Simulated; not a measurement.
## A computed series for CsPbBr3: response to strain

The parent structure is CsPbBr$_{3}$ in the cubic perovskite structure (space group Pm-3m, No. 221; a = 5.872 Å). Axes: x, y, z lie along the cube axes.

Strains are applied to the cell and any free atomic positions relax; under biaxial strain the out-of-plane vector relaxes too.

Method: plane-wave PAW DFT at the PBEsol level (unnamed code 420 eV), spin-orbit coupling left out.

Notes on the quantities. pressure: mean of the normal stresses, compression positive.

| case | shortest interatomic distance | ratio −ε⊥/ε∥ | pressure | band gap |
|---|---|---|---|---|
| base | 293.6 pm | – | 0.00 GPa | 1.43 eV |
| biaxial strain +0.50 %, plane normal [111], relaxed out of plane | 293.9 pm | – | -0.06 GPa | 1.42 eV |
| biaxial strain +1.00 %, plane normal [111], relaxed out of plane | … | 1.39 | -0.13 GPa | 1.41 eV |
| biaxial strain +1.50 %, plane normal [111], relaxed out of plane | 294.5 pm | 1.39 | -0.19 GPa | 1.39 eV |
| biaxial strain +2.00 %, plane normal [111], relaxed out of plane | … | … | -0.26 GPa | 1.39 eV |
| biaxial strain +2.50 %, plane normal [111], relaxed out of plane | 295.3 pm | 1.35 | … | 1.38 eV |

Question: What belongs in the blanks?

Answer: 
- biaxial strain +1.00 %, plane normal [111], relaxed out of plane, shortest interatomic distance: 294.2 pm
- biaxial strain +2.00 %, plane normal [111], relaxed out of plane, shortest interatomic distance: 294.9 pm
- biaxial strain +2.00 %, plane normal [111], relaxed out of plane, ratio −ε⊥/ε∥: 1.36
- biaxial strain +2.50 %, plane normal [111], relaxed out of plane, pressure: -0.33 GPa

With Pb present, leaving out spin-orbit coupling can change the band edges. Stability against distortions was not tested. Many cubic perovskites are stable only at high temperature; tilts and polar distortions were not tested. This is not the structure that CsPbBr3 has at room temperature and ambient pressure.
